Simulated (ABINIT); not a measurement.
## Several settings converged on the (001) slab of SnS2 (cut from a parent of space group no. 164; 3 atoms in the cell)

```yaml
crystal:
  lattice:
    - [3.63175, 0.00000, 0.00000]
    - [-1.81587, 3.14519, 0.00000]
    - [0.00000, 0.00000, 16.93521]
  atoms:
    - { symbol: Sn, position: [0.00000, 0.00000, 0.50000] }
    - { symbol: S, position: [0.33333, 0.66667, 0.58666] }
    - { symbol: S, position: [0.66667, 0.33333, 0.41334] }
```

Base method: PBE, norm-conserving pseudopotentials (PseudoDojo nc-sr-05 PBE standard) (plane waves; ABINIT).

Base settings: pseudos = [Sn.upf, S.upf]; ecut = 36 Ha; occopt = 3; tsmear = 0.00183747 Ha; ngkpt = 4 4 1; nshiftk = 1; shiftk = 0 0 0; potentials = PseudoDojo nc-sr-05 PBE standard; nband = 18; kptopt = 1.

The count of work is k-points × plane waves × bands × iterations; it is no time. Core times come from one kind of shared machine, to one figure; runs under 30 s give none.

**The vacuum**

All steps have one k-point along the surface normal. At the smallest vacuums the layers couple, so these rows mix that coupling with the error of too few k-points along the normal, and aren't values of a stacked crystal.

The mesh stays at the base's, so the ladder's end is converged at best in this setting alone.

Only quantities that move along the ladder and can be compared are tabulated.

```csv
vacuum between outermost atoms (Å),free energy less the last step's (meV/atom),largest difference of a force vector from the last step's (eV/Å),gap on the mesh (eV),count of work / last,core time / last (rough)
3.0,-23.27,0.061,1.771,0.069,–
5.0,3.82,0.007,1.703,0.10,–
7.0,0.73,0.003,1.696,0.13,0.1
14.0,0.00,0.001,1.696,0.34,0.3
30.0,0.00,0.000,1.696,1.0,1
```

Smallest vacuum between outermost atoms (Å) that holds the free energy within 0.5 meV/atom of the last step, with all finer ones: 14.0, at 0.34 of the last step's count of work and about 0.3 of the last step's time; the step before is off by 0.73 meV/atom.

Smallest vacuum between outermost atoms (Å) that holds the forces within 0.02 eV/Å of the last step, with all finer ones: 5.0, at 0.10 of the last step's count of work; the step before is off by 0.061 eV/Å.

Smallest vacuum between outermost atoms (Å) that holds the gap on the mesh within 0.02 eV of the last step, with all finer ones: 5.0, at 0.10 of the last step's count of work; the step before is off by 0.074 eV.

**The plane-wave cutoff**

The mesh stays at the base's, so the ladder's end is converged at best in this setting alone.

Only quantities that move along the ladder and can be compared are tabulated.

```csv
ecut,free energy less the last step's (meV/atom),largest difference of a force vector from the last step's (eV/Å),gap on the mesh (eV),count of work / last,core time / last (rough)
18 Ha,6642.02,0.018,1.602,0.12,–
25 Ha,380.48,0.011,1.688,0.25,0.2
36 Ha,0.77,0.001,1.696,0.33,0.4
43 Ha,0.50,0.001,1.696,0.44,0.5
72 Ha,0.00,0.000,1.696,1.0,1
```

Coarsest ecut that holds the forces within 0.005 eV/Å of the last step, with all finer ones: 36 Ha, at 0.33 of the last step's count of work and about 0.4 of the last step's time; the step before is off by 0.011 eV/Å.

Coarsest ecut that holds the free energy within 2 meV/atom of the last step, with all finer ones: 36 Ha, at 0.33 of the last step's count of work and about 0.4 of the last step's time; the step before is off by 380 meV/atom.

Coarsest ecut that holds the gap on the mesh within 0.05 eV of the last step, with all finer ones: 25 Ha, at 0.25 of the last step's count of work and about 0.2 of the last step's time; the step before is off by 0.094 eV.

On the base run: the starting cell has typed, rounded lattice constants, without a prior relaxation at this level. The slab is cut from that crystal, and its faces are unrelaxed. Its lattice was rescaled by up to half a per cent. The slab is a single S–Sn–S layer, cut between layers without breaking covalent bonds. Spin polarisation is off, which suits this closed-shell layer. Another mesh or the band path of this cell gives a smaller gap, so this value is not converged in the mesh.
